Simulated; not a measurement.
Run on a sheet of SnS2 (3 atoms in the cell): dielectric-response calculation.

Method of the run: PBE (plane waves, PAW).

```xyz
3
Lattice="3.6114 0.0000 0.0000 -1.8057 3.1276 0.0000 0.0000 0.0000 16.9363" Properties=species:S:1:pos:R:3 pbc="T T T"
Sn    -0.0097    -0.0079     8.4195
S     -0.0028     2.1394     9.9140
S      1.8183     0.9962     7.0710
```

Reference input (self-consistent single point, DFT, PBE, plane waves, default PAW files): basis.ecutwfc = 30.9 Ry; kpoints.mp_grid.grid = 6 6 1; hamiltonian.xc = pbe; hamiltonian.pseudopotentials = {kind: paw} (the program's default PAW files); scf.occupations.method = cold; scf.occupations.width = 0.0147 Ry. This run's input differs from it in these lines:

Input:
```diff
@@ -17,7 +17,4 @@
 scf:
-  occupations: { method: cold, width: 0.0147 Ry }
-output:
-  forces: true
-  eigenvalues: true
-  stress: true
+  occupations: { method: fixed }
+dielectric: {}
```

Output, abridged:

```
SCF iter   1: F=—  HF=-7829.271414 eV  |F-HF|=—  |Δ(HF+E_count)|=         —  Δρ=1.02e-3  dr2=5.09e-3  ethr=1.77e-3  ⟨swp⟩=5.8  Hψ=1854  notcnv=0  defer=39
all-band conjugate gradients solve this SCF's bands
preconditioner: auto → none
SCF iter   2: F=—  HF=-7829.270793 eV  |F-HF|=—  |Δ(HF+E_count)|=   6.21e-4  Δρ=1.03e-3  dr2=1.25e-2  ethr=1.96e-5  ⟨swp⟩=3.5  Hψ=861  notcnv=0  defer=40
SCF iter   3: F=—  HF=-7829.269286 eV  |F-HF|=—  |Δ(HF+E_count)|=   1.51e-3  Δρ=4.74e-4  dr2=1.74e-3  ethr=1.96e-5  ⟨swp⟩=3.1  Hψ=507  notcnv=0  defer=40
   [... lines left out ...]
SCF iter   7: F=—  HF=-7829.269879 eV  |F-HF|=—  |Δ(HF+E_count)|=   3.23e-5  Δρ=1.21e-5  dr2=3.46e-7  ethr=1.12e-8  ⟨swp⟩=2.4  Hψ=617  notcnv=0  defer=36
SCF iter   8: F=—  HF=-7829.269879 eV  |F-HF|=—  |Δ(HF+E_count)|=   1.57e-7  Δρ=4.20e-6  dr2=4.20e-8  ethr=1.33e-9  ⟨swp⟩=2.0  Hψ=600  notcnv=0  defer=36
SCF iter   9: F=—  HF=-7829.269879 eV  |F-HF|=—  |Δ(HF+E_count)|=   7.08e-9  Δρ=3.67e-7  dr2=2.69e-10  ethr=1.61e-10  ⟨swp⟩=2.0  Hψ=600  notcnv=0  defer=36
SCF iter  10: F=-7829.269879 eV  HF=-7829.269879 eV  |F-HF|=2.19e-10  |Δ(HF+E_count)|=   1.95e-9  Δρ=1.05e-7  dr2=2.12e-11  ethr=1.00e-12  ⟨swp⟩=8.0  Hψ=1700  notcnv=0
SCF 1 converged in 10 iterations: F = -7829.269879 eV  dr2 = 2.12e-11
DFPT response loops at Γ: preconditioner auto → none (the input reference at scf.mixing.eps_inf says where Resta's filter doesn't serve); β = 0.50 …
── the response to a field inside a basis, on 10×10×2 k-points: an SCF that follows is theirs, and a resumed run solves both again ──
Crystal: 3 atoms, lattice volume = 191.296 Å³
Bands: 14, of which v1, the nominal top of the filled ones, is band 13 counted from 1 (12 counted from 0)
k-points: 100 of 200 (time reversal used)
Initial density: handed on by an earlier stage of this run
Initial wavefunctions: pseudopotential atomic-orbital guess (no wavefunctions were taken with the density)
Eigensolver: Dense (100 Hₖ)
   [... lines left out ...]
Free energy (F): -7829.269879 eV
Fermi energy:    -2.011780 eV
   [... lines left out ...]
        -0.00082   -0.00658   -0.24753
    site 2:
        -2.36526   -0.00375   -0.00088
        -0.00606   -2.40597   -0.01933
         0.00385   -0.00552   -0.25331
  Z* charge neutrality: 6.652e-3 e pre-enforcement
  solved inside a basis spanned on kpoints, on 10×10×2 k-points, its susceptibility summed on 14×14×2: ε∞ is read to err by 1.2e-2, Z* by 3.9e-2 e (field_mesh …
```

The ground state converged in 10 iterations, and a second SCF, on the denser k-mesh of the response, in 5. 

Summary of the result:
```
Item                                                                                                                                      Value
--------------------------------------------------------------------------------------------------------------------  -------------------------
Free energy E − TS (on the zero of these files)                                                                                   -7829.2699 eV
Top of the valence band (on the code's own zero)                                                                                       -2.01 eV
Gap on the k-point mesh                                                                                                                 1.59 eV
ε∞ at this k-point mesh, which may be far from converged in small-gap cells (xx, yy, zz) of the cell with its vacuum           3.36, 3.36, 1.38
Born charges at this mesh (mean of the diagonal, e)                                                                   Sn 3.40, S -1.72, S -1.67
```

The starting cell was generated: these elements placed on a structure prototype, without a prior relaxation; it need not be a known phase or ordering of this composition. Its atoms were displaced at random.

Cost on one core of a shared machine: roughly 3 min.
